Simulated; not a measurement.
# Several settings converged on MgSe (F-43m, 2 atoms in the cell)

```xyz
2
Lattice="0.0000 2.9541 2.9541 2.9541 0.0000 2.9541 2.9541 2.9541 0.0000" Properties=species:S:1:pos:R:3 pbc="T T T"
Mg     0.0000     0.0000     0.0000
Se     1.4770     1.4770     1.4770
```

Base method: LDA (PW92), default PAW files made with PBE (plane waves).

Base settings: basis.ecutwfc = 420 eV; kpoints.mp_grid.grid = 7 7 7; hamiltonian.xc = lda; hamiltonian.pseudopotentials = {kind: paw} (the program's default PAW files); scf.occupations.method = fermi_dirac; scf.occupations.width = 0.05 eV.

The count of work is k-points × plane waves × bands × iterations; it is no time. Core times come from one kind of shared machine, to one figure; runs under 30 s give none.

**The force threshold of a relaxation**

On MgSe (R3m, 2 atoms in the cell): one atom moved by 0.15 angstrom.

In this ladder: relax = atoms. The threshold applies to each Cartesian component of the forces, while the table gives the length of the largest force vector, which can therefore exceed it.

The mesh stays at the base's, so the ladder's end is converged at best in this setting alone.

Only quantities that move along the ladder and can be compared are tabulated.

```tsv
relax.f_tol	free energy less the last step's (meV/atom)	largest force left (eV/Å)	relaxation steps
0.2 eV/Å	5.06	0.3443	2
0.1 eV/Å	0.00	0.0028	3
0.05 eV/Å	0.00	0.0028	3
0.03 eV/Å	0.00	0.0028	4
0.02 eV/Å	0.00	0.0028	4
0.01 eV/Å	0.00	0.0028	4
0.005 eV/Å	0.00	0.0029	4
0.001 eV/Å	0.00	0.0000	5
```

Coarsest relax.f_tol that holds the largest force left within 0.02 eV/Å of the last step, with all finer ones: 0.1 eV/Å; the step before is off by 0.34 eV/Å.

Coarsest relax.f_tol that holds the free energy within 0.1 meV/atom of the last step, with all finer ones: 0.1 eV/Å; the step before is off by 5.1 meV/atom.

**The size of the supercell around a displaced atom**

On MgSe (F-43m, 4 atoms in the cell), and larger cells.

Steps: 2 x 1 x 1 supercell, one Se atom moved by 0.02 angstrom along z; 2 x 2 x 1 supercell, one Se atom moved by 0.02 angstrom along z; and so on, with the mesh thinned in proportion.

Only quantities that move along the ladder and can be compared are tabulated.

| atoms | largest change of a force by the displacement (eV/Å) | count of work / last | core time / last (rough) |
|---|---|---|---|
| 4 | 0.1145 | 0.075 | – |
| 8 | 0.1283 | 0.11 | – |
| 16 | 0.1270 | 0.22 | 0.1 |
| 24 | 0.1290 | 0.83 | 0.6 |
| 36 | 0.1311 | 1.0 | 1 |

State of the largest change of a force by the displacement at the end of the ladder: still drifting one way, by 0.0041 eV/Å over the last two steps, so the last step is no safe reference.

On the base run: the starting cell comes from a database of computed structures (which also holds hypothetical and non-ambient phases and stackings), without a prior relaxation at this level. Its lattice was rescaled by up to half a per cent.

Left out of this page: 1 run of the series outside the window shown, repeating another row's setting, or not comparable.

Keys are those of the program.
